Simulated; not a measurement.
ZnTe, response to strain

Start from ZnTe in the zinc blende structure (space group F-43m, No. 216; a = 6.1134 Å). Axes: x, y, z lie along the cube axes.

Strains are applied to the cell and any free atomic positions relax; under biaxial strain the out-of-plane vector relaxes too.

Levels (PAW): r2SCAN (500 eV, without spin-orbit coupling); HSE06 (420 eV, without spin-orbit coupling).

Band gaps by level, all at the geometries relaxed with r2SCAN:

```json
[
 {"case": "base", "r2SCAN": "1.79 eV", "HSE06": "2.24 eV"},
 {"case": "biaxial strain +1.09 %, plane normal [001], relaxed out of plane", "r2SCAN": "1.68 eV", "HSE06": "2.13 eV"},
 {"case": "isotropic strain −1.38 %", "r2SCAN": "2.00 eV", "HSE06": "2.46 eV"},
 {"case": "isotropic strain +1.34 %", "r2SCAN": "1.59 eV", "HSE06": "2.03 eV"},
 {"case": "uniaxial strain ε_xx = −1.61 %", "r2SCAN": "1.83 eV", "HSE06": "2.28 eV"},
 {"case": "strain tensor (xx, yy, zz, yz, xz, xy) = (−0.27, +0.24, +0.57, −0.33, −0.31, +1.57) %", "r2SCAN": "1.64 eV", "HSE06": "2.08 eV"}
]
```

Single points use the geometry relaxed with r2SCAN. Spin-orbit coupling, missing from the scalar runs, can matter with Te. No phonon test of stability was made.
